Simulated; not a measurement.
Total energies of slabs of the (10-10) face of wurtzite GaN (16.875 Å² a face), relaxed in the 1x1 cell at growing thickness on one mesh; they count from the potentials' own zero. For a series of one composition E(N) = N·e + 2γA once the faces are apart.

Computed with PBE (plane waves to 420 eV, PAW).

```
slab      atoms N      E (eV)
--------  -------  ----------
8 atoms         8  -16668.721
12 atoms       12  -25004.287
16 atoms       16  -33340.075
20 atoms       20  -41675.903
24 atoms       24           ?
28 atoms       28  -58347.575
36 atoms       36  -75019.250
44 atoms       44  -91690.925
```

Problem. Fit a straight line y = a·x + b by least squares to the 7 complete rows (x: atoms N; y: E (eV)).

Solution. the means are x̄ = 23.4285714 and ȳ = -48820.96229; Σ(x − x̄)² = 1037.7 and Σ(x − x̄)(y − ȳ) = -2162548.46, so a = -2083.95363 and b = ȳ − a·x̄ = 3.0943. The largest residual is 0.1862. The slope estimates the bulk energy an atom on this mesh, and the intercept gives γ = b/2A = 1.47 J/m² (1 eV/Å² = 16.02 J/m²); the thickest slab against a separate bulk run gives 1.56 J/m². The fit's γ is too low because the thinnest slabs, whose faces still interact, lie off the straight line of the thick ones and tilt the fit.

Problem. What does the line predict for the withheld row, 24 atoms, and what did the calculation give?

Solution. the line gives -50011.793; the calculation gave -50011.739, a miss of 0.054 eV. This is no random scatter: it comes from the thinnest slabs, which tilt the line.
